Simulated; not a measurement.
Step by step: formation energy of GaSi2P (Pmn2₁) from the elements

This concerns the formation energy of GaSi2P (Pmn2₁) from the elements. Reaction: P (black phosphorus) + Ga (Cmce) + 2 Si (diamond) → GaSi2P (Pmn2₁). Negative: the products are lower in energy. The value is per atom of the solid.

GaSi2P (Pmn2₁), 8 atoms in the cell; this is a structure built by hand that this text hasn't matched to a measured one. Conventional cell: a = 3.835 Å, b = 7.675 Å, c = 5.442 Å, α = β = γ = 90.00°.

The program with PAW potentials; structures come from PBE+D3(BJ) relaxations, nuclei static, no net charge. The program runs with its default PAW set. Other levels take these structures. The lattices are those relaxed with PBE+D3(BJ), so at other levels the solids can be strained, which adds to the spread.

Total energies of the cells in eV, at zero smearing width. They compare only within one column; the weights balance every element.

```
cell                  atoms  weight    PBE+D3(BJ)           LDA
--------------------  -----  ------  ------------  ------------
GaSi2P (Pmn2₁)            8      +2  -11624.64246  -11301.92013
P (black phosphorus)      4      −1   -3024.16021   -2903.83067
Ga (Cmce)                 4      −1  -15133.25202  -14827.88016
Si (diamond)              2      −4   -1272.24291   -1217.29451
```

PBE+D3(BJ): 2 × (-11624.64246) − (-3024.16021) − (-15133.25202) − 4 × (-1272.24291) = -2.901 eV; dividing by 16 atoms gives -0.18 eV/atom.

LDA: 2 × (-11301.92013) − (-2903.83067) − (-14827.88016) − 4 × (-1217.29451) = -2.951 eV; dividing by 16 atoms gives -0.18 eV/atom.

What follows from the PBE+D3(BJ) value: A formula unit of GaSi2P has 4 atoms, so it forms with -0.1813 × 4 = -0.725 eV, or -70.0 kJ/mol at 96.485 kJ/mol per eV.
